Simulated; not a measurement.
Start from ZnSnP$_{2}$ in the chalcopyrite structure (space group I-42d, No. 122; a = 5.7024 Å, c = 11.4360 Å). Axes: x, y, z lie along a, b, c of the conventional cell.

Modification: uniaxial strain ε_xx = −3.45 %, all other strain components held at zero, atoms relaxed at fixed cell.

Levels (PAW, earlier PAW set): PBE (420 eV, spin-orbit coupling left out); r2SCAN (500 eV, scalar-relativistic without spin-orbit coupling).

The geometry is relaxed with PBE.

| Property | Result |
|---|---|
| PBE pressure | 2.44 GPa |
| PBE band gap | 0.72 eV |
| PBE width of the top valence band | 1.44 eV |

**Question.** How does going to r2SCAN change the pressure, band gap and width of the top valence band?

**Answer.** The pressure falls by 1.99 GPa (2.44 GPa → 0.45 GPa); the band gap increases by 0.41 eV (0.72 eV → 1.13 eV); the width of the top valence band rises by 0.056 eV, from 1.44 eV to 1.49 eV.

Single points use the geometry relaxed with PBE. Their cutoffs differ, which shifts pressures a little. Whether these cells are dynamically stable was not tested.
